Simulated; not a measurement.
The starting structures come from a database of crystals and need not be the phases stable at ambient conditions.

The decay constant κ of evanescent states in the gap governs leakage through a thin film.

Input:

```
CELL_PARAMETERS angstrom
      5.37483     0.00000     0.00000
     -2.68741     4.65474     0.00000
      2.68741     1.55158     4.63437
ATOMIC_POSITIONS crystal
  Li 0.50000 0.75000 0.75000
  Li 0.50000 0.25000 0.25000
  Nb 0.00000 0.50000 0.50000
  Nb 0.00000 0.00000 0.00000
  O  0.50000 0.62963 0.25000
  O  0.50000 0.37037 0.75000
  O  0.12036 0.87036 0.25000
  O  0.87963 0.12964 0.75000
  O  0.87963 0.25000 0.25000
  O  0.12036 0.75000 0.75000
```

This is the centrosymmetric, paraelectric R-3c structure of LiNbO3, not the ferroelectric phase stable at ambient conditions. The cell is strained (lengths across the current scaled by 1.02, ions clamped); by r2SCAN it stands under a pressure of -16.1 GPa.

Transport runs along the normal of the first two printed cell vectors, the (001) (indices of the unstrained crystal) plane of the conventional cell.

The gap is the functional's own. No spin-orbit coupling. Mid-gap values are those at the computed energy nearest the middle.

Question: Give the band gap and the smallest decay constant κ at mid-gap that r2SCAN yields.

Answer: Gap 2.66 eV on a 8×8×8 mesh; κ = 0.292 1/Å, at (0.417, 0.000) of the in-plane reciprocal vectors. At the zone centre the slowest state has κ = 0.30 1/Å.
